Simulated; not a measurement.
Levels about the gap of amorphous Mg14Te42 (56 atoms in a cell of 1722 Å³, 5.50 g/cm³; zone centre alone, so wide bands show as single levels with stretches between that a denser mesh fills), at the geometry that PBE-D3(BJ) relaxed, where it gives 0.1 GPa on a denser mesh. The participation number counts the atoms over which a state spreads; weights are charges in smoothed Voronoi cells. The levels come from a single point, so bond lengths are those of that geometry. Method of the levels: PBE-D3(BJ), scalar-relativistic without spin-orbit coupling, PAW (unnamed code default set, large-core Te). Sampling: the zone centre alone; Fermi-Dirac width 0.05 eV; no spin polarisation. The spacing between the highest filled and lowest empty level is a value of this cell at the zone centre, and a denser mesh can narrow it.

The cell was made by melting and quenching with the CHGNet potential and then relaxed with DFT. The hot cell started wider than the set density and was brought back towards it in steps. It is the lowest in DFT energy of 3 quenches. It is a model cell: composition and starting density were chosen by hand, and all elements were melted together. The geometry includes D3(BJ) dispersion. Its density started from a set value of 5.30 and ended at 5.50 g/cm³. The quench (nominally 76 K/ps over its main leg) was far faster than any real one, so the model tends to hold more defects than a real film. A cell of this size samples the disorder only roughly. Volume and shape were free in the relaxation. On a 2×2×2 Γ-centred mesh force components of up to 0.17 eV/Å stay, since the relaxation ran on one k-point at (1/4, 1/4, 1/4).

```json
[
 {"E - E(highest filled), eV": "-0.47", "filling": "filled", "participation number": "31.3", "largest on": "Te, 3 neighbours", "weight Te": "0.90", "weight Mg": "0.10"},
 {"E - E(highest filled), eV": "-0.40", "filling": "filled", "participation number": "23.4", "largest on": "Te, 3 neighbours", "weight Te": "0.91", "weight Mg": "0.09"},
 {"E - E(highest filled), eV": "-0.34", "filling": "filled", "participation number": "25.3", "largest on": "Te, 4 neighbours", "weight Te": "0.91", "weight Mg": "0.09"},
 {"E - E(highest filled), eV": "-0.28", "filling": "filled", "participation number": "21.2", "largest on": "Te, 3 neighbours", "weight Te": "0.90", "weight Mg": "0.10"},
 {"E - E(highest filled), eV": "-0.21", "filling": "filled", "participation number": "29.9", "largest on": "Te, 4 neighbours", "weight Te": "0.91", "weight Mg": "0.09"},
 {"E - E(highest filled), eV": "-0.12", "filling": "filled", "participation number": "24.5", "largest on": "Te, 3 neighbours", "weight Te": "0.92", "weight Mg": "0.08"},
 {"E - E(highest filled), eV": "0.00", "filling": "filled", "participation number": "26.6", "largest on": "Te, 3 neighbours", "weight Te": "0.90", "weight Mg": "0.10"},
 {"E - E(highest filled), eV": "0.50", "filling": "empty", "participation number": "30.1", "largest on": "Te, 3 neighbours", "weight Te": "0.90", "weight Mg": "0.10"},
 {"E - E(highest filled), eV": "0.53", "filling": "empty", "participation number": "34.8", "largest on": "Te, 3 neighbours", "weight Te": "0.90", "weight Mg": "0.10"},
 {"E - E(highest filled), eV": "0.63", "filling": "empty", "participation number": "31.4", "largest on": "Te, 4 neighbours", "weight Te": "0.92", "weight Mg": "0.08"},
 {"E - E(highest filled), eV": "0.69", "filling": "empty", "participation number": "34.1", "largest on": "Te, 2 neighbours", "weight Te": "0.89", "weight Mg": "0.11"},
 {"E - E(highest filled), eV": "0.75", "filling": "empty", "participation number": "34.8", "largest on": "Te, 4 neighbours", "weight Te": "0.92", "weight Mg": "0.08"},
 {"E - E(highest filled), eV": "0.89", "filling": "empty", "participation number": "24.9", "largest on": "Te, 4 neighbours", "weight Te": "0.89", "weight Mg": "0.11"},
 {"E - E(highest filled), eV": "0.98", "filling": "empty", "participation number": "11.9", "largest on": "Te, 4 neighbours", "weight Te": "0.89", "weight Mg": "0.11"}
]
```

Most localised among these is the empty level at +0.98 eV, which still spreads over about 12 atoms. It is largest on a Te atom with 4 neighbours (Mg 2.79 Å, Mg 2.90 Å, Te 2.92 Å, Te 3.13 Å).
